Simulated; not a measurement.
Consider ZnSe in the zinc blende structure (space group F-43m, No. 216; a = 5.733 Å).

(Cell as relaxed with PBE.)

Levels (PAW, earlier PAW set): PBE (420 eV, no SOC); r2SCAN (500 eV, spin-orbit coupling left out).

Each level relaxes its own structure.

| base | PBE | r2SCAN |
|---|---|---|
| volume per atom | 23.55 Å³ | 22.74 Å³ |
| lattice parameter a | 10.834 bohr | 10.707 bohr |
| band gap | 1.15 eV | 1.86 eV |

One thing is altered: electrons 2.0×10^21 cm⁻³, on a uniform background at fixed cell.

| quantity | PBE | r2SCAN |
|---|---|---|
| valley order (the lowest conduction-band minima on the path, energy above the VBM, named in the base's zone) | Γ 1.11 eV; L along ⟨111⟩ 2.45 eV | [?] |
| Fermi level relative to the doped band's edge (positive inside the band; to 0.05 eV) | +1.55 eV | [?] |
| shift of the gap caused by the change | -0.04 eV | [?] |

### Question
Predict the r2SCAN column.

### Answer

- valley order (the lowest conduction-band minima on the path, energy above the VBM, named in the base's zone), r2SCAN: Γ 1.82 eV; L along ⟨111⟩ 3.01 eV; X along ⟨100⟩ 3.28 eV
- Fermi level relative to the doped band's edge (positive inside the band; to 0.05 eV), r2SCAN: +1.45 eV
- shift of the gap caused by the change, r2SCAN: -0.04 eV

Both put the Γ valley lowest and L next; PBE's Fermi level from band edge lies 0.10 eV above r2SCAN's; the two agree on the shift of the gap caused by the change. Neither level is exact; r2SCAN is the comparison here, not a measurement.

Carriers are added with a uniform compensating background; total energy and stress of such cells depend on the potential's zero and are not compared; many-body gap narrowing is missing at this level. Gaps are read on the SCF mesh and a high-symmetry path. Stability against distortions was not tested.
